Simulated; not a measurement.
The starting structures come from a database of crystals and need not be the phases stable at ambient conditions.

 Where the default PAW files enter, the runs use the earlier of the program's two default sets.

**Evanescent states of Mg$_{2}$NF (I4_1/amd, not sure to be the ambient phase, 8 atoms a cell, 11.0 Å³ an atom) along the normal of (100)**

Level of theory: r2SCAN (plane waves, PAW).

No gap correction and no spin-orbit coupling; mid-gap values are interpolated between computed energies.

Energies count from the valence-band top; κ is the least over a 8×4 mesh across the current.

```tsv
E (eV)	κ (1/Å)	where
0.07	0.226	off Γ
0.23	0.256	Γ
0.38	0.266	Γ
0.53	0.273	Γ
0.68	…	Γ
0.82	…	Γ
0.97	…	Γ
1.12	…	Γ
1.27	…	Γ
1.43	0.273	Γ
1.57	…	Γ
1.73	…	Γ
1.88	…	Γ
2.02	…	Γ
2.17	…	Γ
2.33	0.201	Γ
2.48	0.177	Γ
2.62	0.146	Γ
2.77	0.102	Γ
```

**Question.** Some entries are withheld; supply them.

**Answer.** 
- 0.68, κ (1/Å): 0.278
- 0.82, κ (1/Å): 0.281
- 0.97, κ (1/Å): 0.281
- 1.12, κ (1/Å): 0.281
- 1.27, κ (1/Å): 0.278
- 1.57, κ (1/Å): 0.267
- 1.73, κ (1/Å): 0.259
- 1.88, κ (1/Å): 0.248
- 2.02, κ (1/Å): 0.235
- 2.17, κ (1/Å): 0.220
